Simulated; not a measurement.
# GaS, response to strain

Consider GaS in the beta-GaS type structure (space group P6_3/mmc, No. 194; a = 3.5908 Å, c = 15.4499 Å; layered, stacked along the Cartesian z axis). Axes: x lies along a and z along c of the hexagonal cell.

Strains are applied to the cell and any free atomic positions relax; under biaxial strain the out-of-plane vector relaxes too.

Level of theory: DFT with PBE-D3(BJ), PAW potentials and a 420 eV plane-wave cutoff, no spin-orbit coupling, earlier PAW set.

### Question
Only one of these has a direct gap. Which?
(A) isotropic strain −1.95 %
(B) tensor shear ε_xz = +1.55 %
(C) biaxial strain +0.85 %, plane normal [001], relaxed out of plane

### Answer
C, biaxial strain +0.85 %, plane normal [001], relaxed out of plane. Computed: isotropic strain −1.95 %: indirect, Γ → M; tensor shear ε_xz = +1.55 %: indirect, Γ → V₂; biaxial strain +0.85 %, plane normal [001], relaxed out of plane: direct at Γ

No phonon test of stability was made. k-point labels follow each cell's own Brillouin zone.
